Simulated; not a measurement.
The parent structure is MoS₂ in the 3R-MoS2 type structure (space group R3m, No. 160; a = 3.1752 Å, c = 18.5848 Å (hexagonal axes); layered, stacked along the Cartesian z axis).

Structures relaxed with Kohn–Sham DFT with the r2SCAN+rVV10 functional, run with PAW and 500 eV plane waves, no spin-orbit coupling.

Base:

Simulated powder pattern, Cu Kα, λ = 1.54184 Å (kinematic, ideal powder, no thermal factors, no anomalous dispersion; the 10 strongest lines at most, above 2 %, up to 2θ = 90°):

```tsv
2θ (°)	I/Imax (%)	hkl
14.30	100	(003)
32.93	30	(101)
34.00	28	(012)
38.02	38	(104)
40.82	40	(015)
47.61	25	(107)
51.50	15	(018)
58.10	19	(110)
60.17	13	(113)
88.12	13	(1 1 12)
```

Now apply this change: Ir takes the place of S on all its sites, then cell and atoms are relaxed.

How do the reflections move or split?


Simulated powder pattern, Cu Kα, λ = 1.54184 Å (kinematic, ideal powder, no thermal factors, no anomalous dispersion; the 10 strongest lines at most, above 2 %, up to 2θ = 90°):

| 2θ (°) | d (Å) | I/Imax (%) | hkl |
|---|---|---|---|
| 38.12 | 2.361 | 56 | (101) |
| 40.67 | 2.219 | 50 | (009) |
| 42.09 | 2.147 | 100 | (104) |
| 44.34 | 2.043 | 98 | (015) |
| 60.55 | 1.529 | 20 | (1 0 10) |
| 68.33 | 1.373 | 34 | (110) |
| 73.39 | 1.290 | 16 | (1 0 13) |
| 78.15 | 1.223 | 21 | (0 1 14) |
| 82.66 | 1.167 | 41 | (119) |
| 85.16 | 1.139 | 16 | (205) |

The indices refer to each structure's own conventional cell; one index is shown for lines that coincide.

Stability against distortions was not tested. As relaxed here, MoIr2 is a hypothetical phase, not in the database extracts checked. All final runs are without spin polarisation. MoIr2 changed shape or symmetry markedly on relaxing and may have left the parent's structure type.
